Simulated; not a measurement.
Given:

```yaml
crystal:
  lattice:
    - [0.00000, 2.24336, 2.34601]
    - [2.24336, 0.00000, 2.34601]
    - [2.24336, 2.24336, 0.00000]
  atoms:
    - { symbol: Zn, position: [0.00000, 0.00000, 0.00000] }
    - { symbol: O, position: [0.75000, 0.75000, 0.75000] }
```

Level of theory: PBEsol with spin-orbit coupling, rigid bands (plane waves, PAW). Condition of this run: uniaxial stress zz = -2 GPa (compression positive) (the target of the relaxation). How the cell was made: cell and atoms relaxed with PBEsol, then loaded as said.

**Question.** What conductivity effective mass do dilute electrons have at 300 K?

**Answer.** 0.130 (x), 0.130 (y), 0.151 (z) mₑ.

**Question.** Predict the hole conductivity mass (n e² τ/σ) at 300 K, by direction if it differs.

**Answer.** 1.42 (x), 1.42 (y), 1.60 (z) mₑ.

**Question.** And the band gap?

**Answer.** 0.54 eV at this level; semilocal functionals usually fall short of the measured gap.

Rigid bands, one relaxation time for all states, no polarons.
